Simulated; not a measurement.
Consider LiF in the rock salt structure (space group Fm-3m, No. 225; a = 4.0679 Å). Axes: x, y, z lie along the cube axes.

All numbers come from PBE (plane waves to 420 eV, PAW, spin-orbit coupling left out).

Before the change:

- Band gap = 8.83 eV
- Volume per atom = 8.41 Å³

It is then changed as follows: tensile biaxial strain of 0.40 % in the plane normal to [001], as in epitaxy on a mismatched substrate; the out-of-plane cell vector and the atoms relax.

Predict the new in-plane stress, band gap, energy relative to the base and volume per atom.

The mean in-plane stress (compression positive) comes out as -0.4 GPa; the band gap falls by 0.04 eV, from 8.83 eV to 8.79 eV; the energy stays essentially unchanged; the volume per atom rises by 0.04 Å³ (8.41 Å³ → 8.45 Å³).

No phonon test of stability was made.

The program is an electronic-structure code.
